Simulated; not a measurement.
Consider a (001) superlattice of 4 unit cells of SrSnO3 and 4 of KTaO3 (both in the cubic perovskite type), in-plane lattice that of KTaO3; the first cation plane of KTaO3 is replaced by that of SrSnO3, so both interfaces are alike; the cell holds Sr5O24Sn4Ta4K3 (SrSnO3 held in this type, which need not be the stable form; untilted and non-polar, as the cell's symmetry holds it, where a distortion can lie lower).

Computed with PBE (plane waves to 420 eV, PAW). Spin–orbit coupling is left out; the runs are not spin-polarised. Its k-point mesh 9×9×1, Fermi–Dirac width 0.05 eV.

### Question
Predict its period and gap.

### Answer
| Item | Value |
|---|---|
| period | 32.90 Å |
| in-plane lattice vector | 4.025 Å |
| strain of bulk SrSnO3 held on this lattice, in plane and along the normal | -2.01 %, then +1.18 % |
| PBE gap of the superlattice by band count | none: Sr in place of one K plane adds an electron per cell, which partly fills the conduction band, so that it is metallic |
| band offsets | not given, since the middle of a layer isn't like its bulk (the averaged potential bends, or planes rumple or pair) |
